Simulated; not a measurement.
The structure below was relaxed with plane-wave PAW DFT at the r2SCAN+rVV10 level (unnamed code 500 eV), no spin-orbit coupling, earlier PAW set.

Space group R-3m, hexagonal axes (No. 166); a = b = 2.9784 Å, c = 6.3319 Å, α = β = 90.00°, γ = 120.00°

| atom | site | symmetry | x | y | z |
|---|---|---|---|---|---|
| W | 3b | -3m | 0.0000 | 0.0000 | 0.5000 |

Problem. Write out a cell with all atoms.

Solution. 
```xyz
3
Lattice="2.9784 0.0000 0.0000 -1.4892 2.5794 0.0000 0.0000 0.0000 6.3319" Properties=species:S:1:pos:R:3 pbc="T T T"
W      0.0000     1.7196     1.0553
W      1.4892     2.5794     3.1660
W      1.4892     0.8598     5.2766
```
This is the conventional cell.

Stability against distortions was not tested. The final runs are not spin-polarised. The cell was made from As by this change: As → W; the result is a hypothetical phase, not in the database extracts checked. W changed shape or symmetry markedly on relaxing and may have left the parent's structure type.
